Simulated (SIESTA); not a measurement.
## SIESTA run on Br (Cm, 4 atoms in the cell): self-consistent single point

Method: GGA PBE, numerical atomic orbitals DZP, PseudoDojo PBE standard norm-conserving potentials (rewritten from UPF to PSML) (SIESTA 5.4.2).

Input as run:

```
# files in the folder: Br.psml (PseudoDojo PBE standard)
SystemName  Br
SystemLabel br

NumberOfAtoms                4
NumberOfSpecies              1
%block ChemicalSpeciesLabel
  1 35 Br
%endblock ChemicalSpeciesLabel
LatticeConstant              4.005388 Ang
%block LatticeVectors
     0.557568955   -0.830130564   -0.000000000
     0.557568955    0.830130564    0.000000000
     0.000000000    0.000000000    2.170536288
%endblock LatticeVectors
AtomicCoordinatesFormat      ScaledCartesian
%block AtomicCoordinatesAndAtomicSpecies
     0.960133740   -0.000000000    1.942089514  1
     0.712573124   -0.000000000    0.844338616  1
     0.402564785   -0.000000000    1.326197672  1
     0.155004169    0.000000000    0.240929528  1
%endblock AtomicCoordinatesAndAtomicSpecies

XC.functional                GGA
XC.authors                   PBE
PAO.BasisSize                DZP
PAO.EnergyShift              0.005 Ry
MeshCutoff                   400 Ry
%block kgrid.MonkhorstPack
    6   0   0  0.0
    0   6   0  0.0
    0   0   2  0.0
%endblock kgrid.MonkhorstPack
OccupationFunction           FD
ElectronicTemperature        0.02 eV

MaxSCFIterations             150
SCF.Mixer.Method             Pulay
SCF.Mixer.Weight             0.2
SCF.Mixer.History            6
SCF.DM.Tolerance             1.0E-05
Diag.ParallelOverK           true
WriteForces                  true
```

Log, with long lists cut:

```
reinit: Reading from file input.fdf

reinit: System Name: Br
reinit: System Label: br

coor:   Atomic-coordinates input format  =     Cartesian coordinates
coor:                                          (in units of alat)

siesta: Atomic coordinates (Bohr) and species
siesta:      7.26734  -0.00000  14.69984  1        1
siesta:      5.39353  -0.00000   6.39087  1        2
siesta:      3.04705  -0.00000  10.03810  1        3
siesta:      1.17324   0.00000   1.82362  1        4

siesta: System type = bulk

initatomlists: Number of atoms, orbitals, and projectors:      4    52    72

siesta: ******************** Simulation parameters ****************************
redata: Spin configuration                          = none
redata: Time-Reversal Symmetry                      = T
redata: Number of Atomic Species                    =        1
redata: Mesh Cutoff                                 =   400.0000 Ry
redata: Net charge of the system                    =     0.0000 |e|
redata: Min. number of SCF Iter                     =        0
redata: Max. number of SCF Iter                     =      150
redata: SCF convergence failure will abort job
redata: SCF mix quantity                            = Hamiltonian
redata: Mix DM or H after convergence               =   F
redata: Recompute H after scf cycle                 =   F
redata: Mix DM in first SCF step                    =   T
redata: No kicks to SCF
redata: DM Mixing Weight for Kicks                  =     0.5000
redata: Require Harris convergence for SCF          =   F
redata: Harris energy tolerance for SCF             =     0.000100 eV
redata: Require DM convergence for SCF              =   T
redata: DM tolerance for SCF                        =     0.000010
redata: Require EDM convergence for SCF             =   F
redata: EDM tolerance for SCF                       =     0.001000 eV
redata: Require H convergence for SCF               =   T
redata: Hamiltonian tolerance for SCF               =     0.001000 eV
redata: Require (free) Energy convergence for SCF   =   F
redata: (free) Energy tolerance for SCF             =     0.000100 eV
redata: Using DFT-D3 dispersion                     =   F
redata: Using Saved Data (generic)                  =   F
redata: Method of Calculation                       = Diagonalization
redata: Electronic Temperature                      =   232.0904 K
redata: Number of TDED substeps                     =        3
redata: Dynamics option                             = Single-point calculation
redata: Save all siesta data in one NC              =   F
redata: ***********************************************************************

%block SCF.Mixers
  Pulay
%endblock SCF.Mixers

%block SCF.Mixer.Pulay
  # Mixing method
  method pulay
  variant stable

  # Mixing options
  weight 0.2000
  weight.linear 0.2000
  history 6
%endblock SCF.Mixer.Pulay

DM_history_depth set to one: no extrapolation allowed by default for geometry relaxation
Size of DM history Fstack: 1
Total number of electrons:    28.000000
Total ionic charge:    28.000000

* ProcessorY, Blocksize:    1  53

* Orbital distribution balance (max,min):    52    52

k-point displ. along   1 input, could be:     0.00    0.50
k-point displ. along   2 input, could be:     0.00    0.50
k-point displ. along   3 input, could be:     0.00    0.50
 Kpoints in:           48 . Kpoints trimmed:           46

siesta: k-grid: Number of k-points = 46
siesta: k-points from Monkhorst-Pack grid
siesta: k-cutoff (effective) =     8.694 Ang
siesta: k-point supercell and displacements
siesta: k-grid:     6     0     0      0.000
siesta: k-grid:     0     6     0      0.000
siesta: k-grid:     0     0     2      0.000

diag: Algorithm                                     = D&C
diag: Parallel over k                               =   F
diag: Use parallel 2D distribution                  =   F
diag: Parallel block-size                           = 53
diag: Parallel distribution                         =     1 x     1
diag: Used triangular part                          = Lower
diag: Absolute tolerance                            =  0.100E-15
diag: Orthogonalization factor                      =  0.100E-05
diag: Memory factor                                 =  1.0000

superc: Internal auxiliary supercell:     5 x     5 x     3  =      75
superc: Number of atoms, orbitals, and projectors:    300   3900   5400

                        Single-point calculation

superc: Internal auxiliary supercell:     5 x     5 x     3  =      75
superc: Number of atoms, orbitals, and projectors:    300   3900   5400

outcell: Unit cell vectors (Ang):
        2.233280   -3.324995   -0.000000
        2.233280    3.324995    0.000000
        0.000000    0.000000    8.693840

outcell: Cell vector modules (Ang)   :    4.005388    4.005388    8.693840
outcell: Cell angles (23,13,12) (deg):     90.0000     90.0000    112.2243
outcell: Cell volume (Ang**3)        :    129.1147
new_DM -- step:     1
Initializing Density Matrix...

Attempting to read DM from file... Failed...
DM filled with atomic data:

InitMesh: MESH = 48 x 48 x 108 = 248832
InitMesh: Mesh cutoff (required, used) =   400.000   426.507 Ry

stepf: Fermi-Dirac step function

        iscf     Eharris(eV)        E_KS(eV)     FreeEng(eV)     dDmax    Ef(eV) dHmax(eV)
   scf:    1    -1706.869065    -1710.548788    -1710.548788  0.629059 -4.154209  1.286642
   scf:    2    -1710.819848    -1710.691183    -1710.691183  0.033736 -4.345854  0.853029
   scf:    3    -1710.878753    -1710.804170    -1710.804170  0.061945 -4.720583  0.177279
   scf:    4    -1710.820185    -1710.812674    -1710.812674  0.011258 -4.756036  0.059536
   scf:    5    -1710.816047    -1710.814505    -1710.814505  0.005374 -4.771269  0.027784
   scf:    6    -1710.814897    -1710.814718    -1710.814718  0.001854 -4.774082  0.010957
   scf:    7    -1710.814780    -1710.814754    -1710.814754  0.001528 -4.772628  0.001808
   scf:    8    -1710.814755    -1710.814755    -1710.814755  0.000114 -4.772529  0.000986
   scf:    9    -1710.814755    -1710.814755    -1710.814755  0.000198 -4.772397  0.000302
   scf:   10    -1710.814755    -1710.814755    -1710.814755  0.000018 -4.772455  0.000186
   scf:   11    -1710.814755    -1710.814755    -1710.814755  0.000013 -4.772526  0.000064
   scf:   12    -1710.814755    -1710.814755    -1710.814755  0.000010 -4.772552  0.000021

SCF Convergence by DM+H criterion
max |DM_out - DM_in|         :     0.0000096390
max |H_out - H_in|      (eV) :     0.0000213468
SCF cycle converged after 12 iterations

Using DM_out to compute the final energy and forces

siesta: E_KS(eV) =            -1710.8148

siesta: E_KS - E_eggbox =     -1710.8148

siesta: Atomic forces (eV/Ang):
     1   -1.057446   -0.000000   -1.848679
     2    0.694009    0.000000   -1.203544
     3   -0.692863    0.000000    1.233349
     4    1.055912   -0.000000    1.818736
   Tot   -0.000389    0.000000   -0.000139
   Max    1.848679
   Res    1.036417    sqrt( Sum f_i^2 / 3N )
   Max    1.848679    constrained

Stress tensor Voigt[x,y,z,yz,xz,xy] (kbar):      -18.95       -1.29      -52.49       -0.00       -9.24       -0.00
(Free)E + p*V (eV/cell)    -1708.8610
Target enthalpy (eV/cell)    -1710.8148

siesta: Program's energy decomposition (eV):
siesta: Ebs     =      -321.130207
siesta: Eions   =      2789.382330
siesta: Ena     =       912.720898
siesta: Ekin    =       478.203668
siesta: Enl     =       238.086560
siesta: Eso     =         0.000000
siesta: Edftu   =         0.000000
siesta: DEna    =        10.729437
siesta: DUscf   =         1.236223
siesta: DUext   =         0.000000
siesta: Ex      =      -517.559386
siesta: Ec      =       -44.849826
siesta: Exc     =      -562.409212
siesta: Eharris =     -1710.814755
siesta: Etot    =     -1710.814755
siesta: FreeEng =     -1710.814755

siesta: Atomic forces (eV/Ang):
siesta:      1   -1.057446   -0.000000   -1.848679
siesta:      2    0.694009    0.000000   -1.203544
siesta:      3   -0.692863    0.000000    1.233349
siesta:      4    1.055912   -0.000000    1.818736
siesta: ----------------------------------------
siesta:    Tot   -0.000389    0.000000   -0.000139

siesta: Stress tensor (static) (eV/Ang**3):
siesta:    -0.011827    0.000000   -0.005766
siesta:    -0.000000   -0.000803    0.000000
siesta:    -0.005766   -0.000000   -0.032765

siesta: Cell volume =        129.114736 Ang**3

siesta: Pressure (static):
siesta:                Solid            Molecule  Units
siesta:           0.00016480          0.00052163  Ry/Bohr**3
siesta:           0.01513154          0.04789369  eV/Ang**3
siesta:          24.24340431         76.73414421  kBar
```

The run converged in 12 iterations.

The starting cell has typed, rounded lattice constants, without a prior relaxation at this level. Its lattice was rescaled by up to half a per cent. One atom was moved a little off its site on purpose. Values carry the incompleteness of an atom-centred basis. Forces in this geometry exceed 1 eV/Å.
